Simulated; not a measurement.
A 96-atom cell of C vacancy + 1 H in 4H silicon carbide, charge −1, off equilibrium (a step of a relaxation). Method: PBE, PAW (plane waves to 420 eV). 2×2×2 shifted k-points, no spin polarisation. The relaxation began from the geometry relaxed at the charge before, with small random moves. Other starts of this defect can end lower.

```
96
Lattice="9.282 0.000 0.000 0.000 10.718 0.000 0.000 0.000 10.129" Properties=species:S:1:pos:R:3 pbc="T T T"
Si    -0.029     0.018     5.038
Si     0.162    -0.098    10.290
Si     0.036     1.855     2.555
Si     0.014     3.570     7.606
Si     1.557     0.892     7.594
Si     1.551     2.698     5.071
Si     1.572     2.674    10.137
Si     1.566     4.493     2.529
C      0.012    -0.003     6.953
C      0.003     1.834     4.471
C      0.025     3.567     9.507
C      1.593     0.888     9.487
C      1.590     2.744     1.896
C      1.565     2.685     6.968
C      1.553     4.483     4.434
Si     0.001     5.366     5.059
Si     0.016     5.352    10.129
Si    -0.007     7.153     2.512
Si     0.009     8.931     7.593
Si     1.556     6.259     7.572
Si     1.524     8.073     5.003
Si     1.567     8.009    10.101
Si     1.437     9.893     2.288
C      0.007     5.368     1.897
C      0.008     5.358     6.958
C     -0.014     7.150     4.421
C      0.025     8.899     9.481
C      1.567     6.238     9.479
C      1.546     8.031     1.865
C      1.552     8.053     6.921
C      1.475     9.871     4.304
Si     3.053     0.011     5.008
Si     3.136     0.006    10.109
Si     3.096     1.786     2.512
Si     3.109     3.574     7.600
Si     4.651     0.891     7.589
Si     4.643     2.682     5.059
Si     4.663     2.669    10.130
Si     4.639     4.461     2.527
C      3.101     0.013     1.869
C      3.092    -0.002     6.926
C      3.092     1.802     4.423
C      3.123     3.573     9.499
C      4.683     0.891     9.487
C      4.659     2.674     1.900
C      4.652     2.680     6.958
C      4.639     4.471     4.434
Si     3.095     5.375     5.056
Si     3.114     5.354    10.127
Si     3.090     7.170     2.515
Si     3.099     8.937     7.574
Si     4.651     6.255     7.593
Si     4.634     8.051     5.055
Si     4.657     8.040    10.124
Si     4.622     9.835     2.525
C      3.112     5.384     1.894
C      3.106     5.363     6.954
C      3.085     7.165     4.422
C      3.111     8.933     9.483
C      4.658     6.251     9.498
C      4.636     8.051     1.891
C      4.649     8.041     6.955
C      4.618     9.836     4.432
Si     6.175    -0.001     5.078
Si     6.231    -0.010    10.156
Si     6.204     1.784     2.539
Si     6.200     3.565     7.611
Si     7.774     0.874     7.648
Si     7.743     2.688     5.085
Si     7.769     2.664    10.162
Si     7.730     4.482     2.539
C      6.156    -0.005     1.913
C      6.206     0.003     6.986
C      6.197     1.789     4.452
C      6.217     3.557     9.511
C      7.821     0.849     9.612
C      7.737     2.717     1.916
C      7.747     2.669     6.995
C      7.731     4.478     4.446
Si     6.185     5.363     5.065
Si     6.201     5.351    10.134
Si     6.170     7.133     2.527
Si     6.199     8.931     7.604
Si     7.743     6.248     7.599
Si     7.721     8.035     5.069
Si     7.753     8.027    10.132
Si     7.685     9.776     2.549
C      6.177     5.352     1.900
C      6.195     5.354     6.966
C      6.173     7.145     4.434
C      6.205     8.925     9.503
C      7.748     6.240     9.501
C      7.698     7.989     1.893
C      7.739     8.031     6.964
C      7.702     9.812     4.465
H     -0.580     0.343     2.406
```

### Question
Which atoms (counted from 1) feel the largest forces, and how much energy is released by the end of this relaxation?

### Answer

```tsv
atom	Fx	Fy	Fz	size (eV/Å)
Si34	0.00	0.18	0.06	0.19
C40	0.00	-0.14	-0.10	0.18
Si87	0.14	-0.06	-0.08	0.18
C95	-0.12	-0.06	0.11	0.18
```
Relaxation lowers the energy by 0.014 eV.
